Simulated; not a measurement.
The parent structure is ZnF2 in the rutile structure (space group P4_2/mnm, No. 136).

```
CELL_PARAMETERS angstrom
      4.80114     0.00000     0.00000
      0.00000     4.80114     0.00000
      0.00000     0.00000     3.17490
ATOMIC_POSITIONS crystal
  Zn 0.00000 0.00000 0.00000
  Zn 0.50000 0.50000 0.50000
  F  0.30440 0.30440 0.00000
  F  0.80440 0.19560 0.50000
  F  0.19560 0.80440 0.50000
  F  0.69560 0.69560 0.00000
```

Cartesian axes are those of the cell as printed.

All numbers come from Kohn–Sham DFT with the PBE functional, run with PAW and 420 eV plane waves, no SOC.

It is then changed as follows: a pure shear with ε_xz = ε_zx = 0.0100, atoms relaxed at fixed cell.

Problem. Predict the stress tensor and what it implies for the stiffness.

Solution. Stress of the strained cell less that of the base (GPa, compression positive):
```
   0.02    0.00   -0.64
   0.00    0.02    0.00
  -0.64    0.00    0.01
```

Then −Δσ/γ with γ = 2ε = 0.0200 gives relaxed-ion elastic constants: C55 ≈ 32 GPa.

Stability against distortions was not tested.
